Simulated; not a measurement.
Step 3 of the relaxation of Al interstitial in corundum, charge +3: positions (Å) and forces (eV/Å). Calculation: PBE, PAW (plane waves to 420 eV). 2×2×2 Γ-centred k-points, no spin polarisation. The relaxation began from host sites, with small random moves. Other starts of this defect can end lower.

```
121
Lattice="9.6175 0.0000 0.0000 -4.8088 8.3290 0.0000 0.0000 0.0000 13.1251" Properties=species:S:1:pos:R:3:forces:R:3 pbc="T T T"
Al    -0.0453    -0.0484     2.2779    0.4187    0.3531    0.6281
Al     0.0029     0.0066     4.7356    0.0705   -0.0358    0.8184
Al    -0.0005     0.0065     8.3942    0.0754   -0.0566   -0.8767
Al    -0.0349    -0.0570    10.8468    0.2456    0.4632   -0.5916
Al    -0.0180     2.8883     0.2407    0.1637   -0.1635    0.1875
Al     0.0083     2.7896     4.1594   -0.0692    0.0841   -0.1458
Al     0.0004     2.7819     6.8085    0.0450    0.1109    0.1168
Al     0.0341     2.8189    10.6330   -0.0842   -0.2334    0.0317
Al     2.4246     1.3798     2.4562    0.0426    0.0051    0.1161
Al     2.4152     1.3877     6.3132    0.0442    0.0344   -0.0324
Al     2.4170     1.3914     8.9630   -0.0531    0.0288    0.2340
Al     2.5177     1.4596    12.8419   -0.3306   -0.2400    0.1512
O     -0.7606     1.2603     3.3445   -0.1395    0.1107    0.0340
O     -1.6622     2.8647     9.8684    0.0804   -0.0935   -0.0367
O     -0.7197     1.3591    12.0814   -0.2856    0.3585   -0.4335
O     -1.4725     2.7772     5.4686    0.0060    0.0165   -0.0054
O      1.4619     0.0127     3.3171    0.2779   -0.1195    0.1954
O      0.7031     1.2767     9.7980    0.1642    0.1394   -0.0793
O      0.7445     1.5135     5.4841   -0.0473   -0.0395    0.0155
O     -0.7205     4.0260    12.0205   -0.1005    0.1174    0.0292
O      1.6808     0.1133     7.6445   -0.0518    0.0053   -0.0461
O      0.8318     1.3235     1.1067    0.0783    0.5465    0.0434
O      1.4376     2.7379    12.0455    0.2801    0.4047   -0.1546
O      0.7362     4.0529     5.4693    0.0223   -0.0258   -0.0443
O      3.1082     0.1281     1.0762    0.1616   -0.0669   -0.0787
O      1.6679     2.6609     7.6657   -0.0041   -0.0028   -0.0935
O      3.3190     0.0071     9.8704   -0.0705   -0.0063   -0.0476
O      1.6532     2.8753     3.2527   -0.0032   -0.0472    0.0346
O      3.8786     1.3892     7.6595    0.0062   -0.0292    0.0093
O      3.1302     2.6515     1.0789   -0.1040    0.0898    0.1293
Al    -2.3952     4.1632     1.9594    0.1661   -0.0884   -0.0208
Al    -2.4017     4.1654     4.6390    0.0422   -0.0740    0.0304
Al    -2.3965     4.1534     8.4815   -0.0902    0.1603    0.0493
Al    -2.4062     4.1524    11.1591    0.0494    0.1875    0.0996
Al    -2.3184     6.8855     0.2458   -0.0939    0.3611    0.0828
Al    -2.3883     6.9324     4.1642   -0.0404    0.0847   -0.1841
Al    -2.3968     6.9349     6.8116    0.0350   -0.0734    0.1039
Al    -2.3747     6.8980    10.6312   -0.0090    0.0284    0.1182
Al     0.0072     5.5536     2.4562   -0.0537   -0.0044    0.0594
Al     0.0018     5.5531     6.3190   -0.0238   -0.0162   -0.0858
Al     0.0055     5.5548     8.9751   -0.0463   -0.0532    0.0558
Al     0.0224     5.5660    12.8780   -0.0445   -0.0046   -0.1394
O     -3.1371     5.4614     3.2565    0.0083    0.0806    0.0380
O     -4.0444     7.0458     9.7907    0.0770   -0.2623   -0.0995
O     -3.1315     5.7087    12.0446   -0.0176   -0.2265   -0.1126
O     -3.8681     6.9319     5.4775   -0.0426    0.0355    0.0549
O     -0.9353     4.1535     3.2683    0.0523    0.0228    0.0494
O     -1.6519     5.4171     9.8558    0.0631   -0.0876   -0.1432
O     -1.6660     5.6628     5.4670    0.0194    0.0158   -0.0070
O     -3.2756     8.2824    12.0480    0.4820    0.2609   -0.1133
O     -0.7312     4.2762     7.6662    0.0481   -0.0476   -0.0546
O     -1.4543     5.5294     1.0865    0.0332   -0.0307    0.0663
O     -0.9501     6.9607    12.0397    0.0362    0.0048   -0.1164
O     -1.6683     8.2146     5.4658    0.0510   -0.0170   -0.0029
O      0.7575     4.2966     1.0821    0.0462    0.1154    0.0856
O     -0.7361     6.8239     7.6640   -0.0127    0.0390    0.0128
O      0.9539     4.1834     9.8522    0.0326    0.0875   -0.1061
O     -0.7451     7.0597     3.2699    0.1028    0.0010   -0.0281
O      1.4735     5.5525     7.6662    0.0216    0.0676   -0.0454
O      0.7350     6.8378     1.0860    0.0410   -0.0004    0.0089
Al     4.8068     0.0005     1.9539   -0.0514   -0.0732   -0.0294
Al     4.8063     0.0004     4.6295   -0.0486   -0.0318    0.0956
Al     4.8084     0.0011     8.4913    0.0366    0.0170   -0.0876
Al     4.8252     0.0017    11.1618   -0.0187    0.0182    0.0791
Al     4.8170     2.7938     0.2659    0.1309    0.0915   -0.1443
Al     4.8083     2.7684     4.1430   -0.0151    0.0299    0.0244
Al     4.8088     2.7712     6.8035    0.0044    0.0486    0.1052
Al     4.8163     2.7812    10.6724   -0.0080   -0.0247   -0.0727
Al     7.2012     1.4123     2.5034   -0.0922    0.2716   -0.1715
Al     7.2048     1.3908     6.3103   -0.0220    0.0484   -0.0341
Al     7.2014     1.3943     8.9623   -0.0878    0.0118    0.1168
Al     7.1334     1.4183    12.8956    0.1425    0.1119   -0.2425
O      4.0859     1.2702     3.2714   -0.0089   -0.0035   -0.0387
O      3.1289     2.8837     9.8633    0.0852    0.0335   -0.0456
O      4.1118     1.4977    12.0295    0.1710    0.0993   -0.0780
O      3.3360     2.7728     5.4657    0.0292   -0.0378   -0.0249
O      6.3019    -0.0134     3.2576    0.0805    0.0122    0.0245
O      5.5543     1.2685     9.8519   -0.0228    0.0109   -0.0150
O      5.5461     1.5040     5.4604   -0.0027   -0.0558   -0.0562
O      4.0705     4.0466    12.0403    0.0593    0.0714    0.0772
O      6.4747     0.1125     7.6543   -0.0281    0.0148   -0.0030
O      5.7651     1.3863     1.0990    0.0677   -0.1020    0.1097
O      6.2870     2.7983    12.0407   -0.0956   -0.0306    0.0322
O      5.5421     4.0514     5.4573   -0.0032    0.0052   -0.0068
O      8.1082     0.0796     1.0693   -0.2469   -0.2498   -0.0155
O      6.4736     2.6641     7.6589    0.0094   -0.0477   -0.0301
O      8.1263    -0.0361     9.7855   -0.2909   -0.0466   -0.0433
O      6.4713     2.9077     3.2712   -0.0441    0.0010    0.0742
O      8.6771     1.3970     7.6406   -0.0163   -0.0720   -0.0237
O      7.9632     2.6365     1.0730   -0.2275    0.1436    0.2561
Al     2.4124     4.1828     1.9591   -0.1294   -0.2197   -0.0617
Al     2.4040     4.1525     4.6358   -0.0239    0.1155    0.0543
Al     2.4058     4.1606     8.4791   -0.0107   -0.0445    0.1107
Al     2.4219     4.1693    11.1674   -0.0532   -0.2266   -0.0165
Al     2.3821     6.9153     0.2458   -0.2849   -0.0829    0.0747
Al     2.3817     6.9257     4.1713    0.0100   -0.0644   -0.1369
Al     2.3996     6.9371     6.8124   -0.0541   -0.0359    0.1274
Al     2.3717     6.9150    10.6445   -0.3263    0.2547    0.0216
Al     4.8090     5.5078     2.5018   -0.2900   -0.2562   -0.1730
Al     4.8103     5.5420     6.3099   -0.0420   -0.0263   -0.0994
Al     4.8106     5.5269     8.9483    0.0875    0.0309    0.2459
Al     4.8255     5.5159    12.8882   -0.0602   -0.2908   -0.1875
O      1.6755     5.4381     3.2751    0.0080   -0.0258    0.0168
O      0.7163     7.0552     9.8558    0.0427   -0.0280   -0.0357
O      1.6949     5.6739    12.0231    0.1347    0.1654    0.0668
O      0.9267     6.9419     5.4683    0.0090   -0.0061   -0.0373
O      3.8642     4.1407     3.2721    0.0649   -0.0033    0.0448
O      3.1682     5.4524     9.8669    0.0407   -0.0305   -0.0551
O      3.1354     5.6621     5.4704   -0.0024   -0.0821   -0.0065
O      1.6902     8.2114    12.0603   -0.0141   -0.1088   -0.1614
O      4.0731     4.2709     7.6583    0.0103   -0.0165   -0.0196
O      3.3572     5.5598     1.0794    0.1659    0.1371    0.0839
O      3.9635     7.0410    12.0776    0.3815   -0.0481   -0.0696
O      3.1303     8.2094     5.4801    0.0492    0.0025    0.0318
O      5.5583     4.3113     1.0974   -0.0685    0.1621    0.0427
O      4.0752     6.8136     7.6427   -0.0141    0.0872   -0.0604
O      5.7486     4.1777     9.8559    0.0194   -0.1268   -0.0501
O      4.0810     7.0107     3.3303   -0.2297   -0.2961    0.2492
O      6.2843     5.5470     7.6562    0.0351   -0.0606   -0.0498
O      5.5204     6.9745     1.0233    0.2236    0.1187    0.2595
Al     0.0961     0.1389    -0.0001   -0.9367   -1.5332    0.1938
```

The cell's energy here lies 0.47 eV above the relaxed end, reached after 6 steps.
